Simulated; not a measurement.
Structure of liquid or glassy (it is in mid-quench) silicon oxynitride (Si₂₄O₃₆N₈) (periodic cell): The frame is taken from the quench, at a set temperature of 1485 K (mean kinetic temperature of the ramp that ends there 1419 K), run with the CHGNet potential and a short-range wall. O and N atoms were pushed apart under 1.9 Å during the dynamics, to hinder bonds among them. The volume is set by the preparation, not predicted. It is a model cell: composition and starting density were chosen by hand, and all elements were melted together. The stretch lasted under a few ps.

```
CELL_PARAMETERS angstrom
      9.60930     0.00000     0.00000
      0.00000     9.60930     0.00000
      0.00000     0.00000     9.60930
ATOMIC_POSITIONS crystal
  Si 0.97706 0.96947 0.65227
  Si 0.11820 0.67829 0.29146
  Si 0.96514 0.59852 0.00676
  Si 0.73816 0.79076 0.60992
  Si 0.26404 0.15680 0.20539
  Si 0.04626 0.15180 0.40784
  Si 0.63467 0.86734 0.34225
  Si 0.54727 0.09858 0.17722
  Si 0.89648 0.04246 0.91349
  Si 0.37853 0.77183 0.47949
  Si 0.68944 0.27098 0.99508
  Si 0.42174 0.06876 0.97070
  Si 0.44974 0.46928 0.51892
  Si 0.17021 0.11648 0.81325
  Si 0.94323 0.63338 0.71589
  Si 0.62526 0.37887 0.27811
  Si 0.80842 0.62026 0.38634
  Si 0.47071 0.63639 0.94117
  Si 0.67131 0.46645 0.73954
  Si 0.72767 0.78539 0.08492
  Si 0.44870 0.78538 0.71090
  Si 0.97666 0.26770 0.10531
  Si 0.33137 0.46491 0.20614
  Si 0.14192 0.38569 0.62280
  O  0.56622 0.55931 0.81603
  O  0.06996 0.70584 0.09817
  O  0.21429 0.12469 0.36196
  O  0.59663 0.83751 0.70989
  O  0.30482 0.37985 0.57044
  O  0.79669 0.64038 0.00352
  O  0.70733 0.92705 0.49320
  O  0.13599 0.00538 0.69053
  O  0.33613 0.10795 0.83390
  O  0.76723 0.46955 0.32527
  O  0.20348 0.52925 0.27080
  O  0.12037 0.28036 0.77230
  O  0.57893 0.40263 0.60132
  O  0.82677 0.52329 0.76607
  O  0.13512 0.18848 0.10203
  O  0.85413 0.06620 0.74944
  O  0.63330 0.96144 0.18928
  O  0.84642 0.91145 0.01588
  O  0.33247 0.30323 0.19365
  O  0.47676 0.81958 0.34433
  O  0.97844 0.42931 0.06782
  O  0.22928 0.74077 0.39468
  O  0.07219 0.02779 0.92630
  O  0.98087 0.64782 0.38675
  O  0.05791 0.27517 0.51402
  O  0.95516 0.22394 0.28155
  O  0.95480 0.02737 0.48174
  O  0.66753 0.31889 0.83017
  O  0.05956 0.54413 0.60620
  O  0.04551 0.61878 0.84198
  O  0.65263 0.38404 0.09477
  O  0.56427 0.76095 0.01881
  O  0.38188 0.87951 0.59889
  O  0.36090 0.74195 0.84512
  O  0.59530 0.21005 0.30702
  O  0.41730 0.55402 0.07126
  N  0.85005 0.20517 0.00301
  N  0.43136 0.64755 0.57225
  N  0.47928 0.48031 0.33249
  N  0.75484 0.75453 0.26717
  N  0.37948 0.04760 0.15374
  N  0.90904 0.80932 0.65854
  N  0.57177 0.13697 0.00960
  N  0.73274 0.62003 0.55597
```

Method: PBE, scalar-relativistic without spin-orbit coupling (plane waves to 420 eV, PAW). Sampling: the zone centre alone; Fermi-Dirac width 0.1 eV; no spin polarisation.

Problem. What static pressure (without the ions' kinetic part) does the frame have on this sampling and cutoff?

Solution. 21.5 kbar

Problem. Which atoms bear the largest forces, and how large is the r.m.s. force component?

Solution. Si11 (8.11 eV/Å along [0.16, -0.27, -0.95]), O55 (7.41 eV/Å along [-0.25, 0.48, 0.84]), Si23 (7.24 eV/Å along [0.97, 0.26, 0.00]), Si10 (7.06 eV/Å along [-0.33, -0.01, -0.94]), O57 (6.95 eV/Å along [-0.45, 0.89, 0.00]), O25 (6.70 eV/Å along [-0.63, 0.53, 0.56]), O28 (6.62 eV/Å along [0.97, 0.11, 0.23]), Si21 (5.67 eV/Å along [-0.35, -0.91, -0.22]). The r.m.s. component is 2.07 eV/Å.
